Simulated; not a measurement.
A geometry from early in the relaxation of a constructed model of the (111) surface of fcc Rh, a layer of Cr in place of the second plane (bottom of the slab: a bare face, its two planes held).

```
CELL_PARAMETERS angstrom
      2.70822     0.00000     0.00000
     -1.35411     2.34539     0.00000
      0.00000     0.00000    27.50000
ATOMIC_POSITIONS crystal
  Rh 0.33333 0.66667 0.29963
  Rh 0.66667 0.33334 0.38004
  Rh 0.00000 0.00000 0.46045
  Rh 0.33333 0.66667 0.54086
  Cr 0.66667 0.33334 0.62061
  Rh 0.00000 0.00000 0.70037
```

Model: 6-atom slab, 11.0 Å thick at the start with caps and adatoms (thin: gaps and levels are the slab's own), 16x16x1 mesh, Fermi-Dirac 0.1 eV, dipole correction, one frame; start symmetry kept, larger cells not searched; spin-polarised from 3 μB on Cr, but the relaxation ended without moments (antiparallel Cr moments within the layer don't fit in this cell and weren't tried), no spin-orbit, no U.

Which of the free atoms feel forces over three tenths of the largest in PBE run with an electronic-structure code, and what are they? Held atoms (counted from 1): 1, 2.



```tsv
atom	Fx (eV/Å)	Fy	Fz
Rh6	0.00	0.00	-1.57
Rh4	0.00	0.00	1.20
Cr5	0.00	0.00	0.73
Rh3	0.00	0.00	-0.50
```
